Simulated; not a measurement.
The reference is Mg2Ge in the anti-fluorite structure (space group Fm-3m, No. 225; a = 6.364 Å).

Structures relaxed with DFT with PBEsol, PAW potentials and a 420 eV plane-wave cutoff, no spin-orbit coupling.

Base:

Simulated powder pattern, Cu Kα1, λ = 1.54056 Å (kinematic, ideal powder, no thermal factors, no anomalous dispersion; the 8 strongest lines at most, above 2 %, up to 2θ = 90°):

| 2θ (°) | I/Imax (%) | hkl |
|---|---|---|
| 24.20 | 90 | (111) |
| 40.04 | 100 | (220) |
| 47.33 | 44 | (311) |
| 57.91 | 16 | (400) |
| 63.68 | 18 | (331) |
| 72.73 | 32 | (422) |
| 77.94 | 13 | (511) |
| 86.42 | 9.9 | (440) |

Perturbation: the cell is scaled by 1.0100 in all directions; the atoms relax in the strained cell.

Task: Where do the lines fall after the change?

Result: 
Simulated powder pattern, Cu Kα1, λ = 1.54056 Å (kinematic, ideal powder, no thermal factors, no anomalous dispersion; the 8 strongest lines at most, above 2 %, up to 2θ = 90°):

```
2θ (°)  I/Imax (%)    hkl
------  ----------  -----
23.96           89  (111)
39.62          100  (220)
46.84           44  (311)
57.28           17  (400)
62.98           18  (331)
71.90           32  (422)
77.02           13  (333)
85.35          9.9  (440)
```

The indices refer to the base's conventional cell; one index is shown for lines that coincide.

No phonon test of stability was made.
